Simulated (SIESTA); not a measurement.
Convergence study of shifted k-point meshes for ZnS (P3m1, 4 atoms in the cell)

```
CELL_PARAMETERS angstrom
      1.90045    -3.29168     0.00000
      1.90045     3.29168     0.00000
      0.00000     0.00000     6.22870
ATOMIC_POSITIONS crystal
  Zn 0.66667 0.33333 0.50803
  Zn 0.33333 0.66667 0.00000
  S  0.66667 0.33333 0.87500
  S  0.33333 0.66667 0.37500
```

Method of the run: GGA PBEsol, numerical atomic orbitals DZP, PseudoDojo PBEsol standard norm-conserving potentials (rewritten from UPF to PSML) in SIESTA.

Base settings: XC.functional = GGA; XC.authors = PBEsol; potentials = PseudoDojo PBEsol standard; PAO.BasisSize = DZP; PAO.EnergyShift = 0.01 Ry; MeshCutoff = 300 Ry; kgrid.MonkhorstPack = 7 7 3; OccupationFunction = FD; ElectronicTemperature = 0.02 eV; MaxSCFIterations = 150.

Only quantities that move along the ladder and can be compared are tabulated.

Core times come from one kind of shared machine, to one figure; runs under 30 s give none.

The starting cell has typed, rounded lattice constants, without a prior relaxation at this level. Its lattice was rescaled by up to half a per cent. One atom was moved a little off its site on purpose. Values carry the incompleteness of an atom-centred basis.

| kgrid.MonkhorstPack | free energy less the last step's (meV/atom) | pressure (GPa) | largest difference of a force vector from the last step's (eV/Å) | core time / last (rough) |
|---|---|---|---|---|
| 2 2 1 shifted by 0.5 0.5 0.5 | -41.35 | -3.43 | 0.259 | – |
| 3 3 2 shifted by 0.5 0.5 0.5 | -17.37 | -2.77 | 0.036 | – |
| 4 4 2 shifted by 0.5 0.5 0.5 | -3.73 | -2.60 | 0.012 | – |
| 4 4 3 shifted by 0.5 0.5 0.5 | -4.05 | -2.66 | 0.011 | – |
| 5 5 3 shifted by 0.5 0.5 0.5 | -1.29 | -2.61 | 0.003 | – |
| 6 6 3 shifted by 0.5 0.5 0.5 | -0.65 | -2.59 | 0.001 | – |
| 6 6 4 shifted by 0.5 0.5 0.5 | -0.23 | -2.59 | 0.001 | – |
| 7 7 4 shifted by 0.5 0.5 0.5 | -0.07 | -2.59 | 0.000 | – |
| 8 8 4 shifted by 0.5 0.5 0.5 | -0.03 | -2.58 | 0.000 | – |
| 9 9 5 shifted by 0.5 0.5 0.5 | -0.01 | -2.59 | 0.000 | – |
| 10 10 5 shifted by 0.5 0.5 0.5 | -0.01 | -2.59 | 0.000 | – |
| 11 11 6 shifted by 0.5 0.5 0.5 | 0.00 | -2.59 | 0.000 | – |
| 12 12 6 shifted by 0.5 0.5 0.5 | 0.00 | -2.59 | 0.000 | – |
| 13 13 7 shifted by 0.5 0.5 0.5 | 0.00 | -2.59 | 0.000 | – |
| 14 14 8 shifted by 0.5 0.5 0.5 | 0.00 | -2.59 | 0.000 | 0.3 |
| 16 16 9 shifted by 0.5 0.5 0.5 | 0.00 | -2.59 | 0.000 | 0.5 |
| 18 18 10 shifted by 0.5 0.5 0.5 | 0.00 | -2.59 | 0.000 | 0.6 |
| 19 19 11 shifted by 0.5 0.5 0.5 | 0.00 | -2.59 | 0.000 | 0.8 |
| 22 22 12 shifted by 0.5 0.5 0.5 | 0.00 | -2.59 | 0.000 | 1 |

Coarsest kgrid.MonkhorstPack that holds the pressure within 0.1 GPa of the last step, with all finer ones: 4 4 2 shifted by 0.5 0.5 0.5; the step before is off by 0.19 GPa.

Coarsest kgrid.MonkhorstPack that holds the free energy within 1 meV/atom of the last step, with all finer ones: 6 6 3 shifted by 0.5 0.5 0.5; the step before is off by 1.3 meV/atom.

Coarsest kgrid.MonkhorstPack that holds the forces within 0.02 eV/Å of the last step, with all finer ones: 4 4 2 shifted by 0.5 0.5 0.5; the step before is off by 0.036 eV/Å.

Two neighbours can agree and both be off: 4 4 2 shifted by 0.5 0.5 0.5 and 4 4 3 shifted by 0.5 0.5 0.5 differ by 0.32 meV/atom in the free energy, yet lie about 4.0 meV/atom from the last step.
